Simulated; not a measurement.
CsPbCl₃ under load (untilted perovskite, the high-temperature cubic phase strained to space group P4/mmm), PBEsol with spin-orbit coupling, rigid bands. Condition of this run: biaxial stress xx = yy = 2 GPa (compression positive) (the target of the relaxation). Band gap 0.38 eV, N_c = 9.51e17 cm⁻³ and N_v = 7.62e17 cm⁻³ at 300 K, conductivity masses along x (a = (5.47, 0.00, 0.00) Å; b = (0.00, 5.47, 0.00) Å; c = (0.00, 0.00, 5.66) Å) of 0.131 mₑ (electrons) and 0.103 mₑ (holes). Take k_BT = 0.02585 eV.

Task: Find the intrinsic carrier density and the intrinsic Fermi level.

Result: n_i = √(N_c N_v) exp(−E_g/2k_BT) = 8.51e17 × exp(−7.35) = 5.5e14 cm⁻³. The level lies (k_BT/2) ln(N_v/N_c) = -3 meV from mid-gap (positive towards the conduction band). Each 0.1 eV added to the gap lowers n_i by a factor of 6.9.

Task: What thermal injection velocity √(2k_BT/πm) limits a ballistic channel along the direction named?

Result: 1.49e7 cm/s for electrons and 1.68e7 cm/s for holes, a ratio of √(m_h/m_e) = 0.887, for dilute carriers.

PBEsol with spin-orbit coupling puts the gap of this wide-gap halide far too low, so the real intrinsic density is lower by many orders of magnitude; n_i here belongs to the computed gap only. Masses take one relaxation time for all states.
